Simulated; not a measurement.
Consider SiC in the zinc blende structure (space group F-43m, No. 216; a = 4.357 Å). Axes: x, y, z lie along the cube axes.

Method: plane-wave PAW DFT at the PBEsol level (unnamed code 420 eV), spin-orbit coupling left out.

Now apply this change: the cell is stretched by 2.50 % along z with no lateral relaxation, atoms relaxed at fixed cell.

Problem. Predict the stress tensor and what it implies for the stiffness.

Solution. Stress of the strained cell less that of the base (GPa, compression positive):
```
  -3.08    0.00    0.00
   0.00   -3.08    0.00
   0.00    0.00   -9.61
```

Then −Δσ_ii/ε with ε = 0.0250 gives secant stiffness values (nonlinear terms included at this strain): C33 ≈ 384 GPa, C13 ≈ 123 GPa and C23 ≈ 123 GPa.

As a check, the harmonic strain energy −½ V₀ Δσ:ε is 7.8 meV/atom; the computed energy rise is 7.8 meV/atom.

No phonon test of stability was made.
